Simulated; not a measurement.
A periodic model of liquid or glassy (it is in mid-quench) germanium telluride (Ge24Te24): The frame is taken from the quench, at a set temperature of 833 K (mean kinetic temperature of the ramp that ends there 889 K), run with the CHGNet potential and a short-range wall. The volume is set by the preparation, not predicted. It is a model cell: composition and starting density were chosen by hand, and all elements were melted together. Levels lie close to the Fermi energy in this frame, and no moments were tried. The stretch lasted under a few ps.

```
GeTe
1.0
   11.25163     0.00000     0.00000
    0.00000    11.25163     0.00000
    0.00000     0.00000    11.25163
Ge Te
24 24
Cartesian
  5.18972   4.33963   9.56498
  3.01233   3.45397   4.08394
  5.85040  11.10084   2.18647
  2.53243   2.08474   0.23349
  7.85943   8.05314   9.67639
  8.43628   5.36956   4.60437
  2.27589   7.55973   0.60719
  2.92900  11.04774   5.30972
  9.88936   3.36301   6.31401
  7.66220  10.93989   6.39314
  2.48603   5.27204   1.99145
  8.28055   0.39097   0.82794
  4.04641   9.52585   8.17020
 10.35846   7.77931   4.63662
  2.27141   2.44991   6.43104
  0.87803   7.37984   9.26275
  0.70254   4.77454   6.68364
  5.68502  11.06723   4.83385
  8.27238  11.22548   3.76855
  0.54215   0.14421   9.52192
  5.99572   5.52410   0.65356
  4.56277   4.90621   5.01023
  8.34511   3.45086   1.19309
  0.98065  10.83506   3.88376
  9.24092   9.45202   2.45751
 10.93107   0.64854   7.14005
  0.31412   2.03028   3.74919
  2.78152   7.31201   3.88720
  4.74751   8.19343  11.06879
  2.17461   5.13923  10.37102
  0.11872   5.32379   3.27670
  8.20704  10.93327   9.54305
  3.22006   6.01005   7.02032
 11.03344   2.04342  11.07017
  4.59470   2.55367   2.11419
  6.01801   8.84261   6.41880
  9.99810   8.24908   7.14166
  3.09688   0.22608   9.64627
 11.03723   9.07856  10.90367
  6.28375   6.65452   3.34563
  7.84828   2.55377   4.24597
  1.95126   8.92635   6.66302
  6.85242   2.40739  10.19472
  9.30892   5.78282   0.41796
  3.10121  10.75850   1.72046
  9.54063   4.34967   8.54735
  6.94529   5.84584   8.02550
  4.76787   1.92194   6.88645
```

Computed with PBE-D3(BJ), scalar-relativistic without spin-orbit coupling, PAW (unnamed code default set, large-core Te) (plane waves to 420 eV). Sampling: one k-point at (1/4, 1/4, 1/4); Fermi-Dirac width 0.1 eV; no spin polarisation. One k-point is coarse where levels lie close to the Fermi energy, as here: forces can move by some tenths of an eV/Å on a denser mesh.

Problem. What static pressure (without the ions' kinetic part) does the frame have on this sampling and cutoff?

Solution. 0.67 GPa

Problem. Give the DFT forces beside those of the CHGNet potential, and the mean absolute difference of the components.

Solution. 
```tsv
atom	Fx	Fy	Fz	Fx CHGNet	Fy CHGNet	Fz CHGNet
Ge1	-0.37	0.18	-0.54	0.02	0.36	-0.05
Ge2	-1.65	-1.49	-1.20	-1.10	-0.86	-0.49
Ge3	-0.03	0.14	-0.22	-0.34	0.14	-0.04
Ge4	-0.12	0.54	0.46	-0.15	0.33	0.62
Ge5	0.14	-0.32	0.06	0.07	-0.21	-0.10
Ge6	0.03	0.22	-0.09	0.00	0.56	-0.14
Ge7	0.00	0.55	0.45	-0.02	0.18	-0.01
Ge8	1.11	0.36	0.28	0.63	0.38	0.18
Ge9	-0.28	-1.31	-1.67	-0.15	-0.84	-1.09
Ge10	0.85	0.47	0.40	0.47	0.17	0.28
Ge11	0.29	-0.37	0.41	0.14	0.21	0.37
Ge12	-0.13	0.25	0.39	-0.17	0.27	0.17
Ge13	0.50	-0.69	0.24	0.55	-0.71	0.14
Ge14	0.22	-0.29	-0.79	-0.01	-0.38	-0.30
Ge15	-0.64	-0.32	0.02	-0.47	-0.09	0.03
Ge16	-0.10	-0.32	-1.10	-0.17	-0.06	-0.44
Ge17	0.16	0.56	-0.14	0.04	0.00	0.16
Ge18	-1.30	0.31	-0.36	-0.77	0.25	-0.24
Ge19	-0.68	0.79	1.52	-0.71	1.02	1.23
Ge20	-0.76	-0.65	0.08	-0.75	-0.50	-0.17
Ge21	0.21	0.24	0.46	0.18	0.38	0.19
Ge22	1.68	1.09	0.57	1.07	1.16	0.17
Ge23	-0.16	-0.52	-0.09	-0.06	-0.04	-0.11
Ge24	-0.21	-0.78	-1.04	0.13	-0.29	-0.51
Te25	0.59	-1.53	-1.16	0.79	-1.77	-0.94
Te26	0.09	0.25	-0.86	-0.12	0.39	-0.38
Te27	-0.23	0.42	-0.40	0.18	0.36	-0.08
Te28	0.19	0.30	-0.52	0.16	-0.24	-0.44
Te29	0.80	-0.17	-0.22	0.47	-0.41	-0.28
Te30	-0.04	-0.23	0.02	-0.03	-0.25	-0.03
Te31	-0.58	0.05	0.48	-0.49	0.32	0.18
Te32	0.04	-0.35	-0.35	-0.55	-0.46	-0.35
Te33	0.33	-0.48	0.60	-0.02	-0.20	0.07
Te34	-0.73	0.40	0.65	-0.14	0.30	0.47
Te35	1.07	0.20	0.41	0.31	-0.07	-0.01
Te36	0.37	-0.90	-0.45	0.24	-0.40	-0.17
Te37	-0.71	-0.09	1.00	-0.18	-0.24	0.44
Te38	0.87	0.43	-0.15	0.85	0.45	0.05
Te39	-0.04	0.44	0.01	0.39	0.10	0.10
Te40	0.16	0.01	-0.08	0.18	-0.55	0.04
Te41	0.09	1.15	0.40	-0.01	0.77	0.05
Te42	-0.04	0.51	-0.01	-0.22	0.04	0.09
Te43	0.18	-0.09	0.34	0.06	-0.17	0.27
Te44	-0.25	0.64	0.07	-0.63	0.08	-0.21
Te45	-1.24	-0.44	0.34	-0.20	0.11	0.46
Te46	-0.64	0.75	1.54	0.17	0.61	0.72
Te47	0.34	-0.21	-0.27	0.03	-0.02	0.34
Te48	0.62	0.30	0.52	0.32	-0.13	-0.20
```
(forces in eV/Å)
Mean absolute difference 0.272 eV/Å against an r.m.s. DFT component of 0.62 eV/Å.
